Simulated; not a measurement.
Cell and atoms of liquid or glassy (it is in mid-quench) Si₂₄O₄₇H₂: The frame is taken from the quench, at a set temperature of 1440 K (mean kinetic temperature of the ramp that ends there 1896 K), run with the CHGNet potential and a short-range wall. O atoms were pushed apart under 1.9 Å during the dynamics, to hinder bonds among them. The volume is set by the preparation, not predicted. It is a model cell: composition and starting density were chosen by hand, and all elements were melted together. Formal charges leave 4 electrons over. Levels lie close to the Fermi energy in this frame, and no moments were tried. The stretch lasted under a few ps.

```xyz
73
Lattice="10.1871 0.0000 0.0000 0.0000 10.1871 0.0000 0.0000 0.0000 10.1871" Properties=species:S:1:pos:R:3 pbc="T T T"
Si     5.5665     9.3451     9.2148
Si     0.5593     4.2249     6.9387
Si     0.1606     1.3432     6.6819
Si     3.7489     3.4181     0.6076
Si     8.3316     9.8643     5.2187
Si     3.1555     5.9446     7.4794
Si     5.6559     5.1105     6.1083
Si     5.7549     6.7461     3.4626
Si     4.5379     2.8544     5.4031
Si     2.8294     8.0371     9.8362
Si     2.6633     3.8639     3.0842
Si     5.1449     2.1786     8.4222
Si     8.6631     6.6361     2.4924
Si     0.4391     8.0430     4.7023
Si     8.3328     3.3512     2.4292
Si     9.6376     1.1862     1.0173
Si     8.4748     8.8945     0.7420
Si     0.0666     3.1507     4.3535
Si     9.9732     6.8405     7.4739
Si     3.4397     6.0580     1.8712
Si     6.3912     1.4588     3.4726
Si     7.0945     7.8151     7.2846
Si     0.4832     0.0244     9.1990
Si     3.6115     8.2179     5.2701
O      8.6818     2.5265     0.9397
O      7.7287     0.6077     4.1913
O      5.2562     1.5765     4.6727
O      0.4776     1.4016     9.9388
O      5.5091     0.7438     9.1685
O      0.8672     0.1973     7.6376
O      9.8887     9.3958     4.4557
O      9.2820     9.5301     9.6625
O      5.9881     3.5844     5.7607
O      9.9017     6.9995     3.5568
O      3.7695     3.1136     2.1178
O      7.4860     8.7250     5.9844
O      0.5097     1.6279     5.0617
O      7.2440     7.1671     3.3084
O      4.0013     9.7648     5.7284
O      4.7148     7.6940     4.1608
O      0.0729     2.7474     7.5030
O      3.3227     3.4451     4.6392
O      9.0239     2.6566     3.6310
O      1.2451     3.2456     3.1300
O      6.7902     9.2334     0.2819
O      4.2766     1.8976     7.1027
O      8.5382     7.4009     7.9929
O      9.0053     7.3408     1.1366
O      4.9939     6.1791     2.1968
O      2.7132     6.8060     8.7915
O      4.3908     5.0834     7.0891
O      2.8954     7.4710     1.1586
O      9.0000     9.9172     1.9710
O      8.6506     4.9663     2.3281
O      5.4727     5.5130     4.5937
O      6.9207     6.2775     6.7943
O      5.5951     0.5555     2.4340
O      9.7199     5.3005     7.8029
O      8.8547     0.7002     6.5521
O      2.6805     5.5316     3.1949
O      3.4084     7.1902     6.5274
O      6.7443     2.8490     2.5728
O      5.0880     3.2235     9.8285
O      1.8271     9.2730     9.6914
O      0.3312     7.0892     5.9672
O      0.2493     4.4379     5.3985
O      2.0730     4.7089     7.3510
O      4.2614     8.5547     9.4847
O      2.1415     8.5641     4.5617
O      5.8157     8.6807     7.7787
O      2.9044     5.1171     0.4147
H      4.9319     9.5877     5.9833
H      6.0261     0.7608     1.6177
```

Method: PBE, scalar-relativistic without spin-orbit coupling (plane waves to 420 eV, PAW). Sampling: the zone centre alone; Fermi-Dirac width 0.1 eV; no spin polarisation. One k-point is coarse where levels lie close to the Fermi energy, as here: forces can move by some tenths of an eV/Å on a denser mesh.

Problem. What static pressure (without the ions' kinetic part) does the frame have on this sampling and cutoff?

Solution. 3.24 GPa

Problem. Predict the force on each atom.

Solution. 
| atom | Fx | Fy | Fz |
|---|---|---|---|
| Si1 | 2.22 | 0.46 | 2.51 |
| Si2 | -0.71 | 1.19 | 4.53 |
| Si3 | -1.37 | -1.01 | -1.43 |
| Si4 | -2.19 | 1.99 | -5.86 |
| Si5 | 4.78 | -0.28 | 3.75 |
| Si6 | -3.32 | 1.43 | 1.54 |
| Si7 | 3.59 | 3.88 | 1.19 |
| Si8 | -2.31 | -2.29 | 3.11 |
| Si9 | 2.63 | -4.80 | 2.75 |
| Si10 | -1.04 | -0.84 | 0.33 |
| Si11 | 2.52 | 0.39 | 3.50 |
| Si12 | 1.13 | 0.52 | 1.79 |
| Si13 | 1.18 | -1.27 | 4.59 |
| Si14 | 3.33 | -1.12 | -3.03 |
| Si15 | -3.16 | 0.91 | -5.05 |
| Si16 | -0.06 | 0.40 | 2.90 |
| Si17 | -2.10 | 0.65 | 0.16 |
| Si18 | 7.13 | -1.61 | 2.73 |
| Si19 | 0.07 | 1.52 | 1.80 |
| Si20 | -2.49 | 1.87 | -5.12 |
| Si21 | -0.28 | -0.17 | 2.25 |
| Si22 | 1.95 | -1.42 | -1.69 |
| Si23 | 4.20 | -4.01 | -1.69 |
| Si24 | -2.14 | 1.44 | -0.99 |
| O25 | 0.04 | 0.79 | 1.63 |
| O26 | -4.15 | 2.96 | -3.49 |
| O27 | 0.52 | 0.56 | -1.09 |
| O28 | 0.03 | 1.75 | 0.96 |
| O29 | -0.68 | 1.53 | -0.46 |
| O30 | 0.15 | 0.63 | -0.76 |
| O31 | -3.77 | 1.65 | 2.05 |
| O32 | -0.33 | -0.40 | -0.75 |
| O33 | 0.04 | -0.65 | 1.44 |
| O34 | -0.28 | -0.09 | -0.58 |
| O35 | -0.12 | 0.02 | 3.95 |
| O36 | 0.25 | 0.31 | -1.50 |
| O37 | 0.68 | 2.41 | 1.45 |
| O38 | 2.97 | -0.02 | -1.72 |
| O39 | 0.69 | -2.15 | 0.23 |
| O40 | -1.29 | 2.96 | 0.96 |
| O41 | 1.01 | 1.04 | -0.57 |
| O42 | -1.46 | 0.94 | -0.86 |
| O43 | -2.36 | -0.46 | 0.08 |
| O44 | -2.95 | -0.22 | 0.29 |
| O45 | 1.45 | -1.64 | -0.59 |
| O46 | -0.66 | 2.17 | -2.17 |
| O47 | -1.09 | 2.48 | 0.93 |
| O48 | -1.22 | 1.96 | -2.57 |
| O49 | 0.96 | -0.65 | -2.24 |
| O50 | -0.47 | -1.01 | -0.41 |
| O51 | 2.84 | -1.92 | 0.61 |
| O52 | -0.04 | -0.52 | 1.91 |
| O53 | -0.45 | 0.78 | -2.63 |
| O54 | -0.59 | -0.16 | 0.08 |
| O55 | 0.77 | 1.25 | -2.04 |
| O56 | -3.89 | -2.96 | -1.53 |
| O57 | -0.46 | -1.00 | -0.07 |
| O58 | 1.35 | -2.91 | -1.20 |
| O59 | -1.26 | -1.25 | -1.29 |
| O60 | -0.34 | -1.33 | -0.29 |
| O61 | 0.08 | 1.42 | -2.37 |
| O62 | 0.93 | -0.12 | 1.53 |
| O63 | -0.12 | -0.77 | -1.49 |
| O64 | -2.18 | 0.86 | -0.03 |
| O65 | -0.33 | -0.19 | 0.97 |
| O66 | -0.82 | -1.51 | -3.10 |
| O67 | -0.96 | -0.19 | -0.65 |
| O68 | 0.73 | 0.77 | 1.22 |
| O69 | -2.19 | -2.08 | 0.11 |
| O70 | 2.06 | -0.89 | -0.59 |
| O71 | 3.10 | -2.71 | 3.73 |
| H72 | 0.00 | 1.11 | 0.26 |
| H73 | 0.21 | -0.36 | -1.91 |
(forces in eV/Å)
